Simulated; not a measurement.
```xyz
10
Lattice="16.0000 0.0000 0.0000 0.0000 15.0000 0.0000 0.0000 0.0000 3.3186" Properties=species:S:1:pos:R:3 pbc="T T T"
Be     5.8542     7.5094     0.0000
Be     6.9352     5.6369     0.0000
Be     6.9182     6.8753     1.6593
Be     6.9190     9.3538     0.0000
Be     8.0000     7.4999     0.0000
Be     8.0000     8.7492     1.6593
Be     9.0648     5.6369     0.0000
Be     9.0818     6.8753     1.6593
Be     9.0810     9.3538     0.0000
Be    10.1458     7.5094     0.0000
```

The numbers are results of PBE (plane waves to 420 eV, PAW), not measurements. Mesh 1×1×18. No spin polarisation. Periodic along z alone, with about 11 Å of vacuum beside it. A model structure. Only distortions within the start's symmetry and period were free. Buckling under compression is shut out by symmetry and the short period.

Problem. Say what this body is, and give its properties.

Solution. Bare Be wire along [0001], 10 atoms a period. An idealised model, cut from the bulk lattice.
```
Quantity                                                                                                             Value
--------------------------------------------------------------------  ----------------------------------------------------
largest distance between nuclei across the axis                                                                     4.29 Å
energy over the bulk Be                                                                                     +1173 meV/atom
PBE gap                                                                                               none (under 0.01 eV)
crossings of the Fermi level between Γ and the zone edge (49 points)  3, each for both spins (ideal conductance 3 × 2e²/h)
work function (PBE)                                                                                                4.20 eV
axial stiffness dF/dε                                                                                                50 nN
```
